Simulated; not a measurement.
The parent structure is AgBr in the rock salt structure (space group Fm-3m, No. 225; a = 5.784 Å).

The values are results of r2SCAN, no spin-orbit coupling, not measurements.

Base values:

| Property | Result |
|---|---|
| Width of the top valence band | 2.21 eV |
| Valley order | Γ 1.29 eV; X along ⟨100⟩ 2.24 eV |

It is then changed as follows: a negative pressure, −2 GPa.

### Question
What happens to the width of the top valence band?

### Answer
The width of the top valence band decreases by 0.12 eV (2.21 eV → 2.09 eV).

### Question
Predict the new valley order.

### Answer
The valley order (the lowest conduction-band minima on the path, energy above the VBM, named in the base's zone) becomes Γ 1.30 eV; X along ⟨100⟩ 2.34 eV (base: Γ 1.29 eV; X along ⟨100⟩ 2.24 eV).

The levels and masses belong to the bands next to the band gap. Load acts through the strain it causes; cell and atoms are relaxed under it. No phonon test of stability was made.
